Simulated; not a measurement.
A structure of AlN 3C with intrinsic stacking, 11 layers (in a parent form that need not be the stable one) off equilibrium:

```xyz
22
Lattice="3.1135 0.0000 0.0000 -1.5567 2.6963 0.0000 0.0000 0.0000 27.9635" Properties=species:S:1:pos:R:3 pbc="T T T"
Al     0.0000     0.0000     0.0000
N      0.0000     0.0000     1.9066
Al     0.0000     1.7976     2.5421
N      0.0000     1.7976     4.4487
Al     0.0000     3.5951     5.0843
N      0.0000     3.5951     6.9909
Al     0.0000     0.0000     7.6264
N      0.0000     0.0000     9.5330
Al     0.0000     1.7976    10.1685
N      0.0000     1.7976    12.0752
Al     0.0000     3.5951    12.7107
N      0.0000     3.5951    14.6173
Al     0.0000     0.0000    15.2528
N      0.0000     0.0000    17.1594
Al     0.0000     1.7976    17.7950
N      0.0000     1.7976    19.7016
Al     0.0000     3.5951    20.3371
N      0.0000     3.5951    22.2437
Al     0.0000     0.0000    22.8792
N      0.0000     0.0000    24.7859
Al     0.0000     1.7976    25.4214
N      0.0000     1.7976    27.3280
```

Computed with PBE (plane waves to 420 eV, PAW). Scalar-relativistic, without spin–orbit coupling. Its k-point mesh 9×9×2, Fermi–Dirac width 0.01 eV.

Question: What forces act on the atoms (eV/Å, in the order given), and what is the pressure?

Answer: 
```tsv
atom	Fx	Fy	Fz
Al1	0.000	0.000	-0.046
N2	0.000	0.000	0.039
Al3	0.000	0.000	-0.186
N4	0.000	0.000	0.034
Al5	0.000	0.000	-0.035
N6	0.000	0.000	0.037
Al7	0.000	0.000	-0.037
N8	0.000	0.000	0.037
Al9	0.000	0.000	-0.037
N10	0.000	0.000	0.037
Al11	0.000	0.000	-0.037
N12	0.000	0.000	0.037
Al13	0.000	0.000	-0.037
N14	0.000	0.000	0.037
Al15	0.000	0.000	-0.037
N16	0.000	0.000	0.037
Al17	0.000	0.000	-0.038
N18	0.000	0.000	0.039
Al19	0.000	0.000	-0.036
N20	0.000	0.000	0.042
Al21	0.000	0.000	0.108
N22	0.000	0.000	0.042
```

Pressure: -0.04 GPa.
